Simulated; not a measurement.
# Cs2SnI6 (model structure, started from the K2PtCl6 type, Fm-3m, No. 225, 9 atoms in the cell)

All values below come from PBEsol (PAW).

Settings: plane-wave cutoff 520 eV, 6×6×6 k mesh, Fermi–Dirac smearing 0.01 eV, scalar-relativistic PAW data made under PBE.

Cell (relaxed at this level):

Space group Fm-3m (No. 225); a = b = c = 11.554 Å, α = β = γ = 90.00°

| atom | site | symmetry | x | y | z |
|---|---|---|---|---|---|
| Cs | 8c | -43m | 0.2500 | 0.2500 | 0.2500 |
| Sn | 4a | m-3m | 0.0000 | 0.0000 | 0.0000 |
| I | 24e | 4m.m | 0.0000 | 0.0000 | 0.2483 |
(The calculation used a cell of 9 atoms; values per cell refer to that cell.)

- band gap: none
- bulk modulus: 11.2 GPa

Note: the bulk modulus is −V dP/dV from two relaxed cells at ±2 % in volume.

Spin–orbit coupling is not included; it can open a gap where bands touch, and shift volumes and moduli.

Computing time of the full relaxation, without the two cells for the bulk modulus: very roughly 4 core-minutes.

A model structure was made by putting elements into a prototype or built by hand; here it ended with the formula and space group of a phase in our tables.

The program is a code for electronic structure.
